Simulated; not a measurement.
Consider Be$_{2}$C (space group Fm-3m, No. 225; a = 4.3285 Å). Axes: x, y, z lie along the cube axes.

Method: Kohn–Sham DFT with the PBE functional, run with PAW and 420 eV plane waves, scalar-relativistic without spin-orbit coupling.

It is then changed as follows: tensor shear ε_xy = +0.57 % (engineering shear γ = 0.0114), atoms relaxed at fixed cell.

### Question
Predict the stress tensor and what it implies for the stiffness.

### Answer
Stress of the strained cell less that of the base (GPa, compression positive):
```
   0.04   -2.32    0.00
  -2.32    0.04    0.00
   0.00    0.00    0.02
```

Then −Δσ/γ with γ = 2ε = 0.0114 gives relaxed-ion elastic constants: C66 ≈ 203 GPa.

No phonon test of stability was made.
